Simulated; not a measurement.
The starting structures come from a database of crystals and need not be the phases stable at ambient conditions.

 Where the default PAW files enter, the runs use the earlier of the program's two default sets.

Crystal: TlI (Pm-3m, CsCl type, not sure to be the ambient phase, 2 atoms a cell, 36.8 Å³ an atom); both levels run on this one cell.

Complex bands along the normal of (001) by the program (plane waves, PAW, no spin-orbit coupling). r2SCAN gives a gap of 2.00 eV and a slowest mid-gap decay of 0.181 1/Å.

Problem. What does PBE give on the same cell, and what does that do to the current through 2 nm?

Solution. Gap 1.65 eV, κ = 0.158 1/Å. The mid-gap transmission through 2 nm changes by exp(2 × 20 × (0.181 − 0.158)) = a factor of 2.5 against r2SCAN.

The program is a code for electronic structure.
